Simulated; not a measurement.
Input and output of a self-consistent single point for the (110) slab of TiPbO3 (cut from a parent of space group no. 221; 10 atoms in the cell) (unnamed code).

Method: PBEsol, PAW files made with PBE (plane waves; the unnamed code).

```xyz
10
Lattice="3.9691 0.0000 0.0000 0.0000 5.6131 0.0000 0.0000 0.0000 18.2098" Properties=species:S:1:pos:R:3 pbc="T T T"
Ti     1.9442     0.8413     8.3875
Ti     1.9909     3.4382    11.2121
Pb     0.1007     3.3988     8.3543
Pb     0.0720     0.6990    11.3264
O      2.0418     4.9868     6.9705
O      1.9853     2.1690     6.9946
O      0.0590     0.6974     8.4108
O      1.8824     2.1317     9.7600
O      1.9066     4.8260     9.8404
O     -0.0758     3.4738    11.1957
```

Reference input (self-consistent single point, DFT, PBEsol, plane waves, PAW files made with PBE): basis.ecutwfc = 420 eV; kpoints.mp_grid.grid = 7 5 1; hamiltonian.xc = pbesol; hamiltonian.pseudopotentials = {kind: paw} (the program's default PAW files); scf.occupations.method = cold; scf.occupations.width = 0.1 eV; efield.axis = 3; efield.dipole_correction = true. This run's input differs from it in these lines:

Unnamed-code input:
```diff
@@ -26,5 +26,2 @@
     kind: paw
-efield:
-  axis: 3
-  dipole_correction: true
 scf:
@@ -36,2 +33,3 @@
   eigenvalues: true
+  stress: true
```

The program printed (abridged):

```
SCF iter   1: F=—  HF=-31844.781522 eV  |F-HF|=—  |Δ(HF+E_count)|=         —  Δρ=1.13e-1  dr2=1.03e2  ethr=3.10e-3  ⟨swp⟩=6.4  Hψ=4085  notcnv=0
all-band conjugate gradients solve this SCF's bands
preconditioner: auto → Resta (q_TF=auto, 2.115 Å⁻¹)
SCF iter   2: F=—  HF=-31906.637686 eV  |F-HF|=—  |Δ(HF+E_count)|=    6.19e1  S|Δr|=    0.00e0  Δρ=3.34e-1  dr2=1.90e3  ethr=3.10e-3  ⟨swp⟩=7.4  Hψ=3223  notcnv=0  defer=70  recentre
   [... lines left out ...]
SCF iter  18: F=—  HF=-31826.619761 eV  |F-HF|=—  |Δ(HF+E_count)|=   4.36e-6  S|Δr|=    0.00e0  Δρ=2.15e-5  dr2=1.88e-6  ethr=7.98e-9  ⟨swp⟩=2.0  Hψ=1493  notcnv=0  defer=70
SCF iter  19: F=—  HF=-31826.619763 eV  |F-HF|=—  |Δ(HF+E_count)|=   1.25e-6  S|Δr|=    0.00e0  Δρ=8.64e-6  dr2=3.39e-7  ethr=2.13e-9  ⟨swp⟩=2.0  Hψ=1467  notcnv=0  defer=70
SCF iter  20: F=-31826.619763 eV  HF=-31826.619763 eV  |F-HF|=1.48e-7  |Δ(HF+E_count)|=   5.27e-7  S|Δr|=    0.00e0  Δρ=2.38e-6  dr2=2.37e-8  ethr=1.14e-10  ⟨swp⟩=15.5  Hψ=5387  notcnv=0
SCF 1 converged in 20 iterations: F = -31826.619763 eV  dr2 = 2.37e-8
Stability not checked (fill_not_monotonic)
Free energy (F): -31826.619763 eV
Internal energy: -31826.623453 eV  (E = F + TS)
E sigma→0 (E₀):  -31826.620993 eV
Entropy (-TS):   0.003690 eV (0.369 meV/atom)
Fermi energy:    -0.357229 eV
--- Forces (eV/Å), atoms counted from 1 ---
  atom   1  Ti     0.60206347    -1.94313465    -5.87940973
  atom   2  Ti    -0.11026220     1.02081708    -6.02981664
  atom   3  Pb    -0.07547112     0.70890492    -2.55014253
  atom   4  Pb     0.18046121    -0.25663999    -1.37744825
   [... lines left out ...]
  atom  10  O      0.08819626    -0.34936571     2.10460162
--- Stress (GPa, compression-positive) ---
       -3.210821       0.044994       0.452555
        0.044994      -3.655548       0.772943
        0.452555       0.772942      -4.957643
  P = ⅓ Tr σ = -3.9413 GPa (-39.413 kbar)
  The stress holds the Pulay correction. Without it, at fixed plane waves, as pw.x and ABINIT print it: P = -4.0607 GPa
```

The run converged in 20 iterations. Against the reference run the free energy drops by 17.5 meV/atom and the largest force goes from 6.190 to 6.221 eV/Å. The slab has two unlike faces and a dipole along the vacuum axis. Without the dipole correction it interacts with its periodic images, so the lower energy is an artefact of the periodic cell and not a more stable slab.

The starting cell comes from a database of computed structures (which also holds hypothetical and non-ambient phases and stackings), without a prior relaxation at this level. The slab is cut from that crystal, and its faces are unrelaxed. Its atoms were displaced at random. Spin polarisation is off, so a magnetic state, if there is one, cannot be reached. Forces in this geometry exceed 1 eV/Å.

Cost on one core of a shared machine: roughly 40 s.
